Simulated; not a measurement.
# Formation energy of NiSi2 (Fm-3m) from the elements: levels of theory

Subject: the formation energy of NiSi2 (Fm-3m) from the elements. Reaction: 2 Si (diamond) + Ni (fcc) → NiSi2 (Fm-3m). Negative: the products are lower in energy. The value is per atom of the solid.

NiSi2 (Fm-3m), 3 atoms in the cell; spin state with PBE: no moments. Conventional cell: a = b = c = 5.444 Å, α = β = γ = 90.00°.

Ni (fcc, Fm-3m), 1 atom in the cell; spin state with PBE: net moment 0.6 μB a cell.

Setting: static, neutral cells (PAW) whose structures rest at the PBE level. The program runs with its default PAW set. Other levels take these structures, unless marked own geometry. The lattices are those relaxed with PBE, so at other levels the solids can be strained, which adds to the spread. A dispersion term (D3(BJ), or D4 for r2SCAN) was computed beside these levels and is taken off wherever the name lacks it. Spin states are those reached from the starting moments, not proven ground states.

```
Level                  value (eV/atom)
---------------------  ---------------
PBE                              -0.35
PBE+D3(BJ)                         [?]
r2SCAN+D4                          [?]
r2SCAN (own geometry)            -0.35
```

### Question
Fill in the missing entries.

### Answer

- PBE+D3(BJ), value (eV/atom): -0.43
- r2SCAN+D4, value (eV/atom): -0.38

The levels span 0.08 eV/atom, from PBE+D3(BJ) (-0.43) to PBE (-0.35).
